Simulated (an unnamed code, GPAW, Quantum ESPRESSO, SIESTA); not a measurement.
# Code comparison for YAl₃Ag (Imm2, 5 atoms in the cell)

Self-consistent single point.

```
CELL_PARAMETERS angstrom
     -2.10990     2.11889     5.70845
      2.10990    -2.11889     5.70845
      2.10990     2.11889    -5.70845
ATOMIC_POSITIONS crystal
  Y  0.00014 0.00014 0.00000
  Al 0.24985 0.74985 0.50000
  Al 0.60966 0.60966 0.00000
  Al 0.39014 0.39014 0.00000
  Ag 0.75020 0.25020 0.50000
```

Shared settings, as the unnamed code writes them: kpoints.mp_grid.grid = 6 6 6; scf.occupations.method = fermi_dirac; scf.occupations.width = 0.05 eV. Potentials and cutoffs stand in the table.

```tsv
code	model	pressure (GPa)	largest force (eV/Å)	cutoff
Quantum ESPRESSO	LDA (PZ), PSlibrary ultrasoft (LDA) pseudopotentials	-7.42	0.186	50 Ry
GPAW	LDA (Perdew-Wang 92), GPAW PAW datasets LDA (gpaw-data 1.0.1)	-6.98	0.190	600 eV
unnamed code	LDA (PW92), PAW files made with PBE	-7.02	0.192	420 eV
SIESTA	LDA PW92, numerical atomic orbitals DZP, PseudoDojo LDA standard norm-conserving potentials (rewritten from UPF to PSML)	-7.27	0.229	grid 350 Ry
```

Size of the force on each atom (eV/Å): Sizes of forces hide their directions.

| code | Y1 | Al2 | Al3 | Al4 | Ag5 |
|---|---|---|---|---|---|
| Quantum ESPRESSO | 0.004 | 0.016 | 0.186 | 0.171 | 0.004 |
| GPAW | 0.004 | 0.016 | 0.190 | 0.174 | 0.004 |
| unnamed code | 0.004 | 0.016 | 0.192 | 0.176 | 0.004 |
| SIESTA | 0.003 | 0.017 | 0.229 | 0.213 | 0.004 |

The spread over the programs that give each value: pressure within 0.44 GPa; largest force within 0.043 eV/Å.

SIESTA uses small atom-centred bases, whose incompleteness enters pressures, forces and empty levels differently from a plane-wave cutoff. The unnamed code's pressure is given at a fixed set of plane waves, as the other plane-wave codes print theirs. The same LDA comes in different parametrisations, which differ slightly.

On the base mesh (7 7 7) the same programs gave: the unnamed code pressure -7.04 GPa; Quantum ESPRESSO pressure -7.44 GPa; GPAW pressure -7.00 GPa; SIESTA pressure -7.28 GPa. The forces are less settled than the pressures: the unnamed code's largest force is 0.164 eV/Å on the 7 7 7 mesh against 0.192 eV/Å on 6 6 6, so the forces above compare the codes at one mesh and aren't converged values.

The starting cell comes from a database of computed structures (which also holds hypothetical and non-ambient phases and stackings), without a prior relaxation at this level. Its lattice was rescaled by a random factor within 2.5 % of one.

Left out of this page: CP2K (on another mesh); Elk (not drawn, or without a comparable value).

Keys are those of the unnamed code.
